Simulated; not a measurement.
**TlBiS2: response to strain**

Take TlBiS₂ (space group R-3m, No. 166; a = 4.157 Å, c = 22.334 Å (hexagonal axes)) as the base.

Strains are applied to the cell and any free atomic positions relax.

Computed with Kohn–Sham DFT with the PBE functional, run with PAW and 420 eV plane waves, no spin-orbit coupling.

```
isotropic strain (%)  band gap (eV)
--------------------  -------------
-3                             0.19
-2.4                              ?
-1.8                           0.32
-1.2                           0.39
-0.6                           0.44
0                              0.50
```

Task: Fit E_g = E₀ + Dε (ε in %) to the rows shown and predict the withheld row.

Result: Least squares on the printed values gives E₀ = 0.50 eV, D = 103 meV per % of strain (largest residual 0.01 eV); this predicts 0.26 eV, and the run gives 0.26 eV, in agreement.

Spin-orbit coupling, missing from the scalar runs, can matter with Bi and Tl. Stability against distortions was not tested. The zero or small gap of TlBiS2 under isotropic strain −3.00 % and TlBiS2 under isotropic strain −2.40 % can change with the level of theory.
